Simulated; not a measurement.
## PbF2: energy against strain

PbF2 (fluorite, Fm-3m, 18.007 Å³/atom at rest, cube axes along x, y and z) under a strain ε along a cube axis (axis z), the other axes held. PBE in a plane-wave DFT program (PAW, default set), 420 eV, 10×10×10 Γ-centred mesh, Fermi-Dirac smearing 0.05 eV; ions are relaxed within the symmetry of each cell.

Here s stands for strain and y for E less E0.

```
strain (%)  E less E0 (meV/atom)
----------  --------------------
-3.00                          ?
-1.50                       1.31
-1.00                       0.58
-0.50                       0.14
0.00                        0.00
0.50                        0.14
1.00                        0.57
1.50                        1.27
```

Using a parabola, estimate the missing y at s = -3.00 from the other rows, showing the fit.

Least squares gives y = -0.001 - 0.0100·s + 0.5743·s². Residuals (row less fit): 0.004, -0.003, -0.008, 0.001, 0.002, 0.007, -0.006; standard error 0.007 (degrees of freedom: 4). Twice the quadratic coefficient over the volume, 2 × 0.5743 meV × 10⁴ × 0.1602 / 18.007 Å³, is the elastic constant C11 = 102 ± 0.5 GPa. At the withheld row, y = -0.001 - 0.0100 × (-3.0) + 0.5743 × (-3.0)² = 5.198 meV/atom. The calculation gives 5.36 meV/atom, 0.162 meV/atom above the prediction (3.0 % of the range of y in the table). The row lies outside the fitted rows, so this is an extrapolation. From the scatter of the fitted rows alone, a prediction at this place has a standard error of 0.025 meV/atom, so the miss is 6.5 times that.

One order more, fitted to all 13 runs of the series, follows each within 0.01, so the miss is the next term of a smooth law. PbF2 is here the β form. Rows are the converged runs of the series near zero and its far end; series whose fitted rows scatter by over a few per cent of the range, as at a crossing or softening among them, aren't shown in this form. Most that stay on the fit to the last digits aren't either.
